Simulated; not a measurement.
Base system: ZnS in the zinc blende structure (space group F-43m, No. 216; a = 5.357 Å).

It is then changed as follows: Cl takes the place of S on all its sites, then cell and atoms are relaxed.

Levels (PAW): PBEsol (420 eV, no spin-orbit coupling); r2SCAN (500 eV, spin-orbit coupling left out).

The geometry is relaxed with PBEsol.

| Item | Result |
|---|---|
| PBEsol pressure | 0.0 GPa |

With r2SCAN at the same geometry, the pressure goes from zero to 0.9 GPa.

Single points use the geometry relaxed with PBEsol. Their cutoffs differ, which shifts pressures a little. Stability against distortions was not tested. As relaxed here, ZnCl is a hypothetical phase, not in the database extracts checked. The final runs are not spin-polarised. An odd electron count without spin: ZnCl.
